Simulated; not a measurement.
## Zone-centre phonon calculation of Ta3Ge (Fm-3m, 4 atoms in the cell) at several settings

```
Ta3Ge
1.0
    0.00000     3.46996     3.46996
    3.46996     0.00000     3.46996
    3.46996     3.46996     0.00000
Ge Ta
1 3
Direct
  0.00000   0.00000   0.00000
  0.50000   0.50000   0.50000
  0.25000   0.25000   0.25000
  0.75000   0.75000   0.75000
```

Base: the program with PBE. Its settings: basis.ecutwfc = 420 eV; kpoints.mp_grid.grid = 8 8 8; hamiltonian.xc = pbe; hamiltonian.pseudopotentials = {kind: paw} (the program's default PAW files); scf.occupations.method = cold; scf.occupations.width = 0.1 eV. Starting volume 20.89 Å³ per atom.

Each line gives the change from the base single point and the result:

- scf.convergence.dr2_threshold: default (1e-07 eV) → 0.0001 eV; phonons.method: default → dfpt: zone-centre frequencies (cm⁻¹; negative means imaginary) -29, -29, -29, 0, 0, 0, 84, 84, 84, 121, 121, 121.
- phonons.method: default → dfpt (scf.convergence.dr2_threshold left at its default, which is 1e-11 eV for this phonon run): zone-centre frequencies (cm⁻¹; negative means imaginary) -29, -29, -29, 0, 0, 0, 84, 84, 84, 121, 121, 121.

The starting cell was generated: these elements placed on a structure prototype, without a prior relaxation; it need not be a known phase or ordering of this composition. Spin polarisation is off. In the base run, with a pressure of about -22 GPa the cell is away from its equilibrium volume at this level.

The frequencies belong to this unrelaxed cell, which is metallic, so no LO-TO splitting arises.

Left out of this page: 1 run of the series outside the window shown, repeating another row's setting, or not comparable.

Keys are those of the program.
